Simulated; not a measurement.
**A computed series for As: stacking variants**

Take As in the A7 type structure (space group R-3m, No. 166; layered) as the base.

```xyz
2
Lattice="1.8805 1.0857 3.5778 -1.8805 1.0857 3.5778 0.0000 -2.1714 3.5778" Properties=species:S:1:pos:R:3 pbc="T T T"
As     0.0000     0.0000     2.4258
As     0.0000     0.0000     8.3078
```

Each stacking is fully relaxed; shifts [u, v] are in units of the layer's in-plane vectors (at 120° in hexagonal layers), while a₁, a₂ are such vectors taken at 60°.

Method: r2SCAN+rVV10, PAW, cutoff 500 eV, without spin-orbit coupling.

Candidates:
(a) two layers a cell, second shifted by (a₁+a₂)/3, start P-3m1
(b) two layers a cell, second turned by 180° and shifted by [0, 0], start P6_3mc
(c) one layer a cell, next layer shifted by (a₁+a₂)/3, start R-3m (the shift is opposite to that in A7, so the facing atoms of neighbouring layers lie directly above one another)

Before the change:

Shortest interatomic distance: 2.517 Å

### Question
Order them by shortest interatomic distance, highest first.

### Answer
(b) two layers a cell, second turned by 180° and shifted by [0, 0], start P6_3mc (2.486 Å), (a) two layers a cell, second shifted by (a₁+a₂)/3, start P-3m1 (2.478 Å), (c) one layer a cell, next layer shifted by (a₁+a₂)/3, start R-3m (2.473 Å)

Relaxations started from symmetric cells, and stability against distortions was not tested.
